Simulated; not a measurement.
CaO in the rock salt type, held in plane at the (001) lattices named and relaxed along the normal at PBE; compressive side. Left out are strains over 5 %, unequal in-plane strains and gaps under 0.1 eV.

Values marked by level come from PBE (plane waves to 420 eV, PAW); HSE06 (plane waves to 420 eV, PAW). Geometries and values that name no level are of the first. No spin–orbit coupling; PBE gaps are too small against experiment. HSE06 ran on meshes of its own (6×6×4); its edges and gaps are taken over the mesh and over extra points off it, mostly where PBE has its edges.

| in-plane lattice of | in-plane strain (%) | HSE06 gap (eV) |
|---|---|---|
| CdO -2 % | -3.290 | 5.24 |
| CaO -3 % | -3.000 | 5.24 |
| NaF | -2.710 | 5.25 |
| ZrC | -2.530 | 5.25 |
| LuN | -1.440 | 5.28 |
| CdO | -1.320 | 5.28 |
| CaO -1 % | -1.000 | 5.29 |
| CdO +1 % | -0.3300 | 5.31 |

Question: Does y = a + b x describe these rows, with x the second column and y the third?

Answer: Yes, within rounding. The gap rises steadily as the compression eases, by only 0.07 eV over these rows, and two decimals show no bend.
